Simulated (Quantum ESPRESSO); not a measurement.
Quantum ESPRESSO is run on a (111) slab of SnO (cut from a parent of space group no. 129; 16 atoms in the cell), and the run fails. The aim is a self-consistent single point with DFT, PBE, plane waves, GBRV 1.5 ultrasoft (PBE) pseudopotentials.

Cell that was meant: a = 5.3125 Å, b = 6.1059 Å, c = 20.3328 Å, α = 90.00°, β = 90.00°, γ = 64.21°.

Part of the input:

```fortran
/
&SYSTEM
  ibrav = 0
  nat = 17
  ntyp = 2
  ecutwfc = 40
  ecutrho = 200
[...]
O     15.9990  o_pbe_v1.2.uspp.F.UPF
CELL_PARAMETERS {angstrom}
   5.312485000     0.000000000     0.000000000
   2.656243000     5.497857000     0.000000000
   0.000000000     0.000000000    20.332800000
ATOMIC_POSITIONS {crystal}
Sn    0.341008000    0.317984000    0.295090000
Sn    0.638149000    0.723701000    0.356547000
Sn    0.957721000    0.084558000    0.411208000
Sn    0.254862000    0.490276000    0.472670000
Sn    0.574434000    0.851133000    0.527330000
Sn    0.871575000    0.256850000    0.588788000
Sn    0.191146000    0.617707000    0.643453000
Sn    0.488288000    0.023424000    0.704910000
O     0.239579000    0.020843000    0.325818000
O     0.739579000    0.020843000    0.325818000
O     0.856291000    0.787417000    0.441936000
O     0.356291000    0.787417000    0.441936000
O     0.473004000    0.553991000    0.558059000
O     0.973004000    0.553991000    0.558059000
O     0.089717000    0.320566000    0.674182000
O     0.589717000    0.320566000    0.674182000
O     0.973004000    0.553991000    0.558059000
K_POINTS {automatic}
4 4 1  0 0 0
```

Log, with long lists cut:

```
 %%%%%%%%%%%%%%%%%%%%%%%%%%%%%%%%%%%%%%%%%%%%%%%%%%%%%%%%%%%%%%%%%%%%%%%%%%%%%%
     Error in routine check_atoms (1):
     atoms #  14 and #  17 overlap!
 %%%%%%%%%%%%%%%%%%%%%%%%%%%%%%%%%%%%%%%%%%%%%%%%%%%%%%%%%%%%%%%%%%%%%%%%%%%%%%

     stopping ...
```

**Question.** From the messages shown, name the fault and mend the input.

**Answer.** The fault is one atom entered twice; here the program stops on it instead of giving results. To fix it, remove the duplicate atom. The program stopped before any SCF iteration.

An input that runs soundly differs in these lines (not the only fix; some lines may just follow from the change or write a value another way):
```diff
-  nat = 17
+  nat = 16
-   2.656243000     5.497857000     0.000000000
+   2.656242500     5.497857000     0.000000000
-Sn    0.638149000    0.723701000    0.356547000
+Sn    0.638149500    0.723701000    0.356547000
-Sn    0.574434000    0.851133000    0.527330000
+Sn    0.574433500    0.851133000    0.527330000
-Sn    0.191146000    0.617707000    0.643453000
+Sn    0.191146500    0.617707000    0.643453000
-O     0.239579000    0.020843000    0.325818000
-O     0.739579000    0.020843000    0.325818000
-O     0.856291000    0.787417000    0.441936000
-O     0.356291000    0.787417000    0.441936000
-O     0.473004000    0.553991000    0.558059000
-O     0.973004000    0.553991000    0.558059000
+O     0.239578500    0.020843000    0.325818000
+O     0.739578500    0.020843000    0.325818000
+O     0.856291500    0.787417000    0.441936000
+O     0.356291500    0.787417000    0.441936000
+O     0.473004500    0.553991000    0.558059000
+O     0.973004500    0.553991000    0.558059000
-O     0.973004000    0.553991000    0.558059000
```

With that input, the run converged in 15 iterations: free energy E − TS -20849.6742 eV; top of the valence band (on the code's own zero) 2.27 eV; gap on the k-point mesh 0.69 eV; pressure averaged over the cell with its vacuum 0.14 GPa; largest force (vector length) 2.424 eV/Å (DFT, PBE, plane waves, GBRV 1.5 ultrasoft (PBE) pseudopotentials).

On the sound input: the starting cell comes from a database of computed structures (which also holds hypothetical and non-ambient phases and stackings), without a prior relaxation at this level. The slab is cut from that crystal, and its faces are unrelaxed. Its lattice was rescaled in the plane by a random factor within 2.5 % of one. Spin polarisation is off, though cut faces can carry moments; a gap of a slab can lie between surface states. Forces in this geometry exceed 1 eV/Å.
